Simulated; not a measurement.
The parent structure is BeTe in the zinc blende structure (space group F-43m, No. 216; a = 5.604 Å). Axes: x, y, z lie along the cube axes.

All numbers come from PBEsol (PAW, spin-orbit coupling left out).

Now apply this change: an isotropic linear strain of −1.50 %; the atoms relax in the strained cell.

Question: Predict the stress tensor and what it implies for the stiffness.

Answer: Stress of the strained cell less that of the base (GPa, compression positive):
```
   3.00    0.00    0.00
   0.00    3.00    0.00
   0.00    0.00    3.00
```

Then B = −ΔP/(ΔV/V₀) with ΔV/V₀ = -0.0443 gives secant stiffness values (nonlinear terms included at this strain): B ≈ 68 GPa.

As a check, the harmonic strain energy −½ V₀ Δσ:ε is 9.3 meV/atom; the computed energy rise is 8.8 meV/atom.

No phonon test of stability was made.
